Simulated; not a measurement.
Input and output of a relaxation of the atoms for Hf (P-1, 2 atoms in the cell).

Level of theory: PBE (plane waves, PAW).

The change in words: atoms moved at random; relax: default → atoms; relax.f_tol: default → 0.1 eV/Å. Reference geometry:
```xyz
2
Lattice="3.1621 0.0000 0.0000 -1.5810 2.7384 0.0000 0.0000 0.0000 4.9971" Properties=species:S:1:pos:R:3 pbc="T T T"
Hf     0.0000     1.8256     1.2493
Hf     1.5810     0.9128     3.7478
```

Reference input (self-consistent single point, DFT, PBE, plane waves, default PAW files): basis.ecutwfc = 420 eV; kpoints.mp_grid.grid = 12 12 7; hamiltonian.xc = pbe; hamiltonian.pseudopotentials = {kind: paw} (the program's default PAW files); scf.occupations.method = methfessel_paxton; scf.occupations.width = 0.136 eV. This run's input differs from it in these lines:

Input:
```diff
@@ -6,4 +6,4 @@
   atoms:
-    - { symbol: Hf, position_ang: [-0.000002, 1.825613, 1.249278] }
-    - { symbol: Hf, position_ang: [1.581028, 0.912805, 3.747834] }
+    - { symbol: Hf, position_ang: [-0.016430, 1.831520, 1.233667] }
+    - { symbol: Hf, position_ang: [1.597456, 0.906898, 3.763445] }
 basis:
@@ -21,2 +21,4 @@
     width: 0.136
+relax:
+  f_tol: 0.1
 output:
```

Log, with long lists cut:

```
   [... SCF lines of the steps left out ...]
relax step   1: F+E_penalty+E_count = -31442.69450732 eV  Δ(F+E_penalty+E_count) = +0.000e0 eV  max|allowed force component| = 1.358e-1 eV/Å  Δτ_max = 0.0000 Å  (5 SCF iters, dr2 threshold 1.00e-4 eV, accepted)
relax step   2: F+E_penalty+E_count = -31442.69643703 eV  Δ(F+E_penalty+E_count) = -1.930e-3 eV  max|allowed force component| = 6.902e-2 eV/Å  Δτ_max = 0.0394 Å  (8 SCF iters, accepted)
Stability not checked (fill_not_monotonic)
Free energy (F): -31442.696437 eV
Internal energy: -31442.696613 eV  (E = F + TS)
E sigma→0 (E₀):  -31442.696481 eV
Entropy (-TS):   0.000176 eV (0.088 meV/atom)
Fermi energy:    20.661503 eV
--- Forces (eV/Å), atoms counted from 1 ---
  atom   1  Hf    -0.05130564     0.01929262    -0.06901567
  atom   2  Hf     0.05130564    -0.01929262     0.06901567
--- Stress (GPa, compression-positive) ---
        4.797404      -0.296129       0.018567
       -0.296129       4.571370      -0.007082
        0.018567      -0.007082       4.938100
  P = ⅓ Tr σ = 4.7690 GPa (47.690 kbar)
   [... lines left out ...]
--- Relaxed structure (2 steps of the walk, 2 accepted, 0 SCFs on fresh bases) ---
  F+E_penalty+E_count = -31442.69643703 eV   max|allowed force component| = 6.902e-2 eV/Å
  atoms:
    - { symbol: Hf, position: [0.3365829551695972, 0.6648995505481473, 0.2516401304722911] }
    - { symbol: Hf, position: [0.6634170448304028, 0.3351004494518527, 0.7483598695277088] }
```

The run converged. 

Summary of the result:
```
Item                                                     Result
-----------------------------------------------  --------------
Free energy E − TS (on the zero of these files)  -31442.6964 eV
Fermi level (on the code's own zero)                   20.66 eV
Pressure                                               4.77 GPa
Largest force (vector length)                        0.088 eV/Å
Relaxation steps                                              2
```

The starting cell comes from a database of computed structures (which also holds hypothetical and non-ambient phases and stackings), without a prior relaxation at this level. Its lattice was rescaled by a random factor within 2.5 % of one. For this run, on top of that: atoms moved at random. The program's pressure includes its estimate of the finite-basis (Pulay) stress.

Cost on one core of a shared machine: roughly 50 s.
